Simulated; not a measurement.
Consider this model of amorphous gallium oxide (Ga30O45).

```xyz
75
Lattice="9.6932 -0.0739 0.4780 -0.0739 10.0681 -0.0290 0.4780 -0.0290 9.8700" Properties=species:S:1:pos:R:3 pbc="T T T"
Ga     8.9882     3.7949     6.2034
Ga     6.8360     8.0378     4.2932
Ga     2.2066     7.9490     3.9347
Ga     3.9175     5.7152     8.9301
Ga     8.5712     3.3634     2.4825
Ga     6.9689     5.8260     8.5056
Ga     1.6250     0.6420     3.4800
Ga     8.6102    -0.0653     2.1799
Ga     9.3420     8.9799     6.1398
Ga     7.5975     0.2586     9.1030
Ga     1.5583     1.6776     0.7292
Ga     6.3801     7.7758     1.1532
Ga     1.5099     6.2569     6.6942
Ga     9.3839     8.2141     9.0832
Ga     0.8269     3.4061     8.6773
Ga     1.8091     3.7471     3.5566
Ga     4.2822     9.9626     5.6266
Ga     6.7254     2.8245     7.6149
Ga     3.3289     5.9480     2.0500
Ga     7.2150     1.1688     4.7231
Ga     1.6690     1.7438     6.1914
Ga     5.2405     8.4893     8.3699
Ga     4.5263     3.0896     5.4614
Ga     5.1365     3.5162     0.9770
Ga     9.4982     5.9628     4.1352
Ga     0.5205     5.9349     0.3700
Ga     2.1418     8.6125     0.5116
Ga     4.0246     1.4517     8.4756
Ga     4.5007     6.4457     5.9571
Ga     5.9872     5.2083     3.2693
O      0.5970     0.6560     5.0789
O      7.9910     1.4853     3.0487
O      0.6740     7.9226     7.0273
O      2.9446     9.6908     4.1534
O      9.9010     5.4158     6.0125
O      3.2560     5.5025     7.2350
O      7.9664     6.9033     9.6784
O      4.2298     4.3155     2.4425
O      2.9789     0.2140     9.7971
O      1.8922     5.5503     3.2964
O      0.4009     2.8393     6.9430
O      3.8342     7.6254     9.2203
O      5.2937     6.6863     2.2193
O      7.2709     8.6511     2.5366
O      2.6889     7.7714     2.1219
O      2.4736     2.5939     8.9726
O      9.1989     5.3350     2.2839
O      4.9132     2.8759     7.2799
O      0.7734     0.0002     1.9473
O      2.7894     7.0639     5.4287
O      6.2394     9.0860     9.8460
O      8.9751     9.8052    10.1760
O      2.3467     5.3733     0.5176
O      0.7034     5.2445     8.5063
O      5.2505    -0.0118     7.4791
O      5.5835     4.9896     9.5219
O      5.7664     6.8848     7.4644
O      2.0453     2.2102     2.5108
O      0.5103     7.7695     0.0680
O      9.5206     3.6296     4.2294
O      7.6103     2.4893     5.9445
O      7.4537     6.2560     4.2194
O      3.0374     0.7676     6.8390
O      8.3084     9.2167     7.7554
O      9.5741     2.6777     1.0232
O      7.5800     2.0382     8.9921
O      7.7432     9.4795     5.0852
O      5.3047     1.3873     4.8181
O      0.3035     7.9078     4.1187
O      4.9950     2.0082    10.0473
O      2.6650     2.9880     5.0767
O      5.1302     4.8620     4.9965
O      5.1529     8.1824     5.1134
O      7.6565     4.4785     7.5070
O      6.7595     3.8758     2.1595
```

Level of theory: PBE, scalar-relativistic without spin-orbit coupling (plane waves to 420 eV, PAW).

The cell was made by melting and quenching with the CHGNet potential and then relaxed with DFT. O atoms were pushed apart under 1.9 Å during the dynamics, to hinder bonds among them. The hot cell started wider than the set density and was brought back towards it in steps. It is the lowest in DFT energy of 2 quenches. It is a model cell: composition and starting density were chosen by hand, and all elements were melted together. No dispersion term was used. Its density started from a set value of 4.86 and ended at 4.86 g/cm³. Cooling (nominally 88 K/ps over its main leg) ran many orders faster than in experiment, which tends to leave more defects and strain. One small periodic cell is one sample of the glass; other quenches scatter about these values. The volume was held where the preparation left it and the shape relaxed, at a PBE pressure of -1.9 GPa (tension). Stress components on the final sampling reach 2.0 GPa.

Bonds are counted up to Ga-Ga 2.68 Å, Ga-O 2.34 Å, O-O 1.58 Å. Two cations that share two anions don't count as bonded, nor two that share one unless they lie closer than Ga-Ga 2.61 Å.

Question: Give the coordination numbers, mean bond lengths and angles.

Answer: 
| Item | Result |
|---|---|
| Mean coordination of Ga by anions | 4.47 (18 with 4, 10 with 5, 2 with 6) |
| Mean coordination of O | 2.98 (2 with 2, 42 with 3, 1 with 4) |
| Mean Ga-O bond | 1.938 Å (spread 0.090 Å, 134 counted) |
| Bond angle at Ga | mean 107.5°, spread 21.6° |
| Bond angle at O | mean 116.2°, spread 13.5° |

Question: List the pairs of like atoms that count as bonded by the rules above.

Answer: There are none by these rules.

Question: What Bader charges do the atoms carry, from a run on the zone centre alone?

Answer: Means (range): Ga +1.86 e (+1.82 to +1.92), O -1.24 e (-1.27 to -1.19).
```json
[
 {"atom": "Ga1", "charge (e)": "+1.90"},
 {"atom": "Ga2", "charge (e)": "+1.84"},
 {"atom": "Ga3", "charge (e)": "+1.85"},
 {"atom": "Ga4", "charge (e)": "+1.85"},
 {"atom": "Ga5", "charge (e)": "+1.89"},
 {"atom": "Ga6", "charge (e)": "+1.86"},
 {"atom": "Ga7", "charge (e)": "+1.82"},
 {"atom": "Ga8", "charge (e)": "+1.88"},
 {"atom": "Ga9", "charge (e)": "+1.88"},
 {"atom": "Ga10", "charge (e)": "+1.84"},
 {"atom": "Ga11", "charge (e)": "+1.86"},
 {"atom": "Ga12", "charge (e)": "+1.85"},
 {"atom": "Ga13", "charge (e)": "+1.89"},
 {"atom": "Ga14", "charge (e)": "+1.88"},
 {"atom": "Ga15", "charge (e)": "+1.85"},
 {"atom": "Ga16", "charge (e)": "+1.85"},
 {"atom": "Ga17", "charge (e)": "+1.87"},
 {"atom": "Ga18", "charge (e)": "+1.83"},
 {"atom": "Ga19", "charge (e)": "+1.86"},
 {"atom": "Ga20", "charge (e)": "+1.87"},
 {"atom": "Ga21", "charge (e)": "+1.84"},
 {"atom": "Ga22", "charge (e)": "+1.82"},
 {"atom": "Ga23", "charge (e)": "+1.86"},
 {"atom": "Ga24", "charge (e)": "+1.82"},
 {"atom": "Ga25", "charge (e)": "+1.87"},
 {"atom": "Ga26", "charge (e)": "+1.84"},
 {"atom": "Ga27", "charge (e)": "+1.90"},
 {"atom": "Ga28", "charge (e)": "+1.92"},
 {"atom": "Ga29", "charge (e)": "+1.87"},
 {"atom": "Ga30", "charge (e)": "+1.84"},
 {"atom": "O31", "charge (e)": "-1.24"},
 {"atom": "O32", "charge (e)": "-1.24"},
 {"atom": "O33", "charge (e)": "-1.23"},
 {"atom": "O34", "charge (e)": "-1.23"},
 {"atom": "O35", "charge (e)": "-1.24"},
 {"atom": "O36", "charge (e)": "-1.22"},
 {"atom": "O37", "charge (e)": "-1.24"},
 {"atom": "O38", "charge (e)": "-1.23"},
 {"atom": "O39", "charge (e)": "-1.23"},
 {"atom": "O40", "charge (e)": "-1.25"},
 {"atom": "O41", "charge (e)": "-1.24"},
 {"atom": "O42", "charge (e)": "-1.27"},
 {"atom": "O43", "charge (e)": "-1.24"},
 {"atom": "O44", "charge (e)": "-1.25"},
 {"atom": "O45", "charge (e)": "-1.24"},
 {"atom": "O46", "charge (e)": "-1.25"},
 {"atom": "O47", "charge (e)": "-1.23"},
 {"atom": "O48", "charge (e)": "-1.23"},
 {"atom": "O49", "charge (e)": "-1.25"},
 {"atom": "O50", "charge (e)": "-1.24"},
 {"atom": "O51", "charge (e)": "-1.23"},
 {"atom": "O52", "charge (e)": "-1.26"},
 {"atom": "O53", "charge (e)": "-1.26"},
 {"atom": "O54", "charge (e)": "-1.24"},
 {"atom": "O55", "charge (e)": "-1.22"},
 {"atom": "O56", "charge (e)": "-1.26"},
 {"atom": "O57", "charge (e)": "-1.26"},
 {"atom": "O58", "charge (e)": "-1.23"},
 {"atom": "O59", "charge (e)": "-1.26"},
 {"atom": "O60", "charge (e)": "-1.26"},
 {"atom": "O61", "charge (e)": "-1.26"},
 {"atom": "O62", "charge (e)": "-1.23"},
 {"atom": "O63", "charge (e)": "-1.22"},
 {"atom": "O64", "charge (e)": "-1.25"},
 {"atom": "O65", "charge (e)": "-1.24"},
 {"atom": "O66", "charge (e)": "-1.19"},
 {"atom": "O67", "charge (e)": "-1.25"},
 {"atom": "O68", "charge (e)": "-1.23"},
 {"atom": "O69", "charge (e)": "-1.24"},
 {"atom": "O70", "charge (e)": "-1.20"},
 {"atom": "O71", "charge (e)": "-1.26"},
 {"atom": "O72", "charge (e)": "-1.23"},
 {"atom": "O73", "charge (e)": "-1.23"},
 {"atom": "O74", "charge (e)": "-1.25"},
 {"atom": "O75", "charge (e)": "-1.23"}
]
```
